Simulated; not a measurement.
# A computed series for NaNbO3: response to strain

The parent structure is NaNbO₃ in the cubic perovskite structure (space group Pm-3m, No. 221; a = 3.948 Å; a model cell). Axes: x, y, z lie along the cube axes.

Strains are applied to the cell and any free atomic positions relax; under biaxial strain the out-of-plane vector relaxes too.

All numbers come from DFT with r2SCAN, PAW potentials and a 500 eV plane-wave cutoff, no SOC.

Candidates:
(a) biaxial strain −2.18 %, plane normal [001], relaxed out of plane
(b) uniaxial strain ε_zz = −2.16 %
(c) uniaxial strain ε_zz = +1.44 %

Notes on the quantities. energy relative to the base: free energy F.

Order them by energy relative to the base, lowest first.

(c) uniaxial strain ε_zz = +1.44 % (+3.4 meV/atom), (b) uniaxial strain ε_zz = −2.16 % (+8.6 meV/atom), (a) biaxial strain −2.18 %, plane normal [001], relaxed out of plane (+19 meV/atom)

No phonon test of stability was made. Many cubic perovskites are stable only at high temperature; tilts and polar distortions were not tested.
